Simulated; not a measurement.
The reference is a 28-atom supercell of TiAl$_{3}$ (space group I4/mmm, No. 139; a = 3.816 Å, c = 8.551 Å) at its relaxed geometry.

Method: PBEsol, PAW, 420 eV (without spin-orbit coupling).

Before the change:

- Pressure = 0.0 GPa
- Mean distance from the defect site to its nearest host atoms = 2.70 Å

It is then changed as follows: a neutral B on an Al site of Wyckoff position 2b (its nearest neighbours are four Ti atoms), atoms relaxed at fixed cell, starting from a slightly rattled geometry.

Tabulated Pauling electronegativity and covalent radius: Al 1.61, 1.21 Å; B 2.04, 0.84 Å.

Task: Estimate the effect on the pressure, mean distance from the defect site to its nearest host atoms and largest displacement of a host atom from its site in the perfect cell.

Result: The pressure goes from zero to -2.4 GPa; the mean distance from the defect site to its nearest host atoms drops by 0.225 Å to 2.47 Å; the largest displacement of a host atom from its site in the perfect cell amounts to 0.23 Å.

In so small a cell the defect repeats every few ångströms: this is an ordered compound, not a dilute defect. The final runs are not spin-polarised. The defect cell is not spin-polarised.
